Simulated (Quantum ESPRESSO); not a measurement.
Quantum ESPRESSO run on TaAs (I4_1md, 4 atoms in the cell): self-consistent single point

Method: PBE, SSSP 1.1.2 efficiency (PBE) pseudopotentials (plane waves; Quantum ESPRESSO).

Input:

```fortran
&CONTROL
  calculation = 'scf'
  prefix = 'scf'
  outdir = './tmp'
  pseudo_dir = './'
  verbosity = 'high'
  tprnfor = .true.
  tstress = .true.
/
&SYSTEM
  ibrav = 0
  nat = 4
  ntyp = 2
  ecutwfc = 40
  ecutrho = 320
  occupations = 'smearing'
  smearing = 'fermi-dirac'
  degauss = 0.0073499
/
&ELECTRONS
  conv_thr = 1e-10
  mixing_beta = 0.7
/
ATOMIC_SPECIES
Ta   180.9479  Ta_pbe_v1.uspp.F.UPF
As    74.9216  As.pbe-n-rrkjus_psl.0.2.UPF
ATOMIC_POSITIONS {angstrom}
Ta    1.7132060000    0.0000000000    5.8382496840
Ta    0.0000000000    0.0000000000    8.7575496840
As    1.7132060000    0.0000000000    0.9648870360
As    0.0000000000    0.0000000000    3.8841870360
K_POINTS {automatic}
6 6 6  0 0 0
CELL_PARAMETERS {angstrom}
  -1.7132060000     1.7132060000     5.8386000000
   1.7132060000    -1.7132060000     5.8386000000
   1.7132060000     1.7132060000    -5.8386000000
```

Log, with long lists cut:

```
     Message from routine setup:
     using ibrav=0 with symmetry is DISCOURAGED, use correct ibrav instead
     G-vector sticks info
     --------------------
     sticks:   dense  smooth     PW     G-vecs:    dense   smooth      PW
     Sum        2569    1295    481                44767    15753    3595

     bravais-lattice index     =            0
     lattice parameter (alat)  =      11.9456  a.u.
     unit-cell volume          =     462.5775 (a.u.)^3
     number of atoms/cell      =            4
     number of atomic types    =            2
     number of electrons       =        36.00
     number of Kohn-Sham states=           22
     kinetic-energy cutoff     =      40.0000  Ry
     charge density cutoff     =     320.0000  Ry
     scf convergence threshold =      1.0E-10
     mixing beta               =       0.7000
     number of iterations used =            8  plain     mixing
     Exchange-correlation= PBE
                           (   1   4   3   4   0   0   0)

     crystal axes: (cart. coord. in units of alat)
               a(1) = (  -0.271019   0.271019   0.923633 )
               a(2) = (   0.271019  -0.271019   0.923633 )
               a(3) = (   0.271019   0.271019  -0.923633 )

     reciprocal axes: (cart. coord. in units 2 pi/alat)
               b(1) = (  0.000000  1.844888  0.541341 )
               b(2) = (  1.844888  0.000000  0.541341 )
               b(3) = (  1.844888  1.844888  0.000000 )

     ./Ta_pbe_v1.uspp.F.UPF
     Pseudo is Ultrasoft + core correction, Zval = 13.0
     Using radial grid of  921 points,  7 beta functions with:
     Q(r) pseudized with  6 coefficients,  rinner =    1.300   1.300   1.300
                                                       1.300   1.300   1.300
                                                       1.300

     ./As.pbe-n-rrkjus_psl.0.2.UPF
     Pseudo is Ultrasoft + core correction, Zval =  5.0
   [... lines left out ...]
         3        As     tau(   3) = (   0.2710192   0.0000000   0.1526395  )
         4        As     tau(   4) = (   0.0000000   0.0000000   0.6144558  )

   Crystallographic axes

     site n.     atom                  positions (cryst. coord.)
         1        Ta     tau(   1) = (  0.4999700  0.9999700  0.5000000  )
         2        Ta     tau(   2) = (  0.7499700  0.7499700  0.0000000  )
         3        As     tau(   3) = (  0.0826300  0.5826300  0.5000000  )
         4        As     tau(   4) = (  0.3326300  0.3326300  0.0000000  )

     number of k points=    30  Fermi-Dirac smearing, width (Ry)=  0.0073
                       cart. coord. in units 2pi/alat
        k(    1) = (   0.0000000   0.0000000   0.0000000), wk =   0.0092593
        k(    2) = (   0.3074813   0.3074813   0.0000000), wk =   0.0370370
        k(    3) = (   0.6149625   0.6149625   0.0000000), wk =   0.0370370
   [... 27 lines left out ...]

     Dense  grid:    44767 G-vectors     FFT dimensions: (  72,  72,  72)

     Smooth grid:    15753 G-vectors     FFT dimensions: (  60,  60,  50)

     Initial potential from superposition of free atoms

     starting charge      35.9973, renormalised to      36.0000

     negative rho (up, down):  1.893E-01 0.000E+00
     Self-consistent Calculation

     iteration #  1     ecut=    40.00 Ry     beta= 0.70
     Davidson diagonalization with overlap

---- Real-time Memory Report at c_bands before calling an iterative solver
           324 MiB given to the printing process from OS
            73 MiB allocation reported by mallinfo(arena+hblkhd)
------------------
     ethr =  1.00E-02,  avg # of iterations =  2.0

     Threshold (ethr) on eigenvalues was too large:
     Diagonalizing with lowered threshold

     Davidson diagonalization with overlap

---- Real-time Memory Report at c_bands before calling an iterative solver
           340 MiB given to the printing process from OS
           117 MiB allocation reported by mallinfo(arena+hblkhd)
------------------
     ethr =  2.05E-04,  avg # of iterations =  2.3

     negative rho (up, down):  1.950E-01 0.000E+00

     total energy              =    -320.28457013 Ry
     estimated scf accuracy    <       0.08141963 Ry

     iteration #  2     ecut=    40.00 Ry     beta= 0.70
     Davidson diagonalization with overlap

   [... lines left out ...]
     estimated scf accuracy    <       0.00071851 Ry

   [... 5 blocks of this kind left out ...]

     iteration #  9     ecut=    40.00 Ry     beta= 0.70
     Davidson diagonalization with overlap

---- Real-time Memory Report at c_bands before calling an iterative solver
           379 MiB given to the printing process from OS
           129 MiB allocation reported by mallinfo(arena+hblkhd)
------------------
     ethr =  3.42E-12,  avg # of iterations =  4.1

     negative rho (up, down):  1.986E-01 0.000E+00

     total energy              =    -320.31010068 Ry
     estimated scf accuracy    <          9.9E-10 Ry

     iteration # 10     ecut=    40.00 Ry     beta= 0.70
     Davidson diagonalization with overlap

---- Real-time Memory Report at c_bands before calling an iterative solver
           379 MiB given to the printing process from OS
           129 MiB allocation reported by mallinfo(arena+hblkhd)
------------------
     ethr =  2.76E-12,  avg # of iterations =  2.2

     negative rho (up, down):  1.986E-01 0.000E+00
     End of self-consistent calculation

          k = 0.0000 0.0000 0.0000 (  1971 PWs)   bands (ev):

   -52.9808 -52.9700 -19.5749 -19.5176 -19.5176 -19.3699 -19.3699 -19.3238
     1.2785   3.8374   8.3244  12.1980  12.8993  12.8993  12.9892  13.4226
    13.7554  13.7554  16.3269  17.0573  17.7582  18.5661

     occupation numbers
     1.0000   1.0000   1.0000   1.0000   1.0000   1.0000   1.0000   1.0000
     1.0000   1.0000   1.0000   1.0000   1.0000   1.0000   1.0000   1.0000
     1.0000   1.0000   0.0001   0.0000   0.0000   0.0000

          k = 0.3075 0.3075 0.0000 (  1975 PWs)   bands (ev):

   -52.9777 -52.9683 -19.5732 -19.5600 -19.5302 -19.4103 -19.4018 -19.3255
     1.9957   4.0778   8.8502  10.9353  11.6933  11.9682  12.2227  13.5412
    14.3373  14.4743  15.7244  15.7786  17.6445  18.3693

     occupation numbers
     1.0000   1.0000   1.0000   1.0000   1.0000   1.0000   1.0000   1.0000
     1.0000   1.0000   1.0000   1.0000   1.0000   1.0000   1.0000   1.0000
     1.0000   0.9998   0.0242   0.0142   0.0000   0.0000

   [... 28 blocks of this kind left out ...]

     the Fermi energy is    15.3547 ev

!    total energy              =    -320.31010068 Ry
     estimated scf accuracy    <          5.8E-12 Ry
     smearing contrib. (-TS)   =      -0.00208253 Ry
     internal energy E=F+TS    =    -320.30801815 Ry

     The total energy is F=E-TS. E is the sum of the following terms:
     one-electron contribution =     -45.59325578 Ry
     hartree contribution      =      39.48600364 Ry
     xc contribution           =    -103.26878634 Ry
     ewald contribution        =    -210.93197966 Ry

     convergence has been achieved in  10 iterations

     negative rho (up, down):  1.986E-01 0.000E+00

     Forces acting on atoms (cartesian axes, Ry/au):

     atom    1 type  1   force =     0.00000000    0.00000000    0.00101308
     atom    2 type  1   force =     0.00000000    0.00000000    0.00101308
     atom    3 type  2   force =     0.00000000   -0.00000000   -0.00101308
     atom    4 type  2   force =     0.00000000    0.00000000   -0.00101308

     Total force =     0.002026     Total SCF correction =     0.000001

     negative rho (up, down):  1.986E-01 0.000E+00
          total   stress  (Ry/bohr**3)                   (kbar)     P=       48.05
   0.00035792  -0.00000000   0.00000000           52.65       -0.00        0.00
  -0.00000000   0.00035792   0.00000000           -0.00       52.65        0.00
   0.00000000   0.00000000   0.00026406            0.00        0.00       38.84

   JOB DONE.
```

The run converged in 10 iterations.

The starting cell comes from a database of computed structures (which also holds hypothetical and non-ambient phases and stackings), without a prior relaxation at this level. Its lattice was rescaled by up to half a per cent. Spin polarisation is off. With a pressure of about 5 GPa the cell is away from its equilibrium volume at this level.

Cost on one core of a shared machine: roughly 50 s.
